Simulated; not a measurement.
Candidates (primitive cells; geometry: cell and atoms relaxed with r2SCAN):
A. monolayer SnSe (hypothetical square litharge-type layer, P4/nmm, not the puckered layer of real SnSe), a = 5.0941 Å, b = 5.0941 Å, c = 18.7963 Å, α = 90.00°, β = 90.00°, γ = 90.00°
B. monolayer InSe, a = b = 4.0359 Å, c = 21.4063 Å, α = β = 90.00°, γ = 120.00°
C. monolayer WSe₂, a = b = 3.314 Å, c = 19.201 Å, α = β = 90.00°, γ = 120.00°

Problem. Put the candidates in order of electron conductivity mass, highest first, for r2SCAN, rigid bands.

Solution. A (1.51 mₑ), C (0.35 mₑ), B (0.21 mₑ)

Masses are for dilute carriers at 300 K, harmonic means over directions unless an axis is named. Spin-orbit coupling is left out.

Model free-standing layers, not matched to measured ones here: monolayer SnSe, monolayer InSe. The missing spin-orbit coupling matters most for monolayer WSe2.
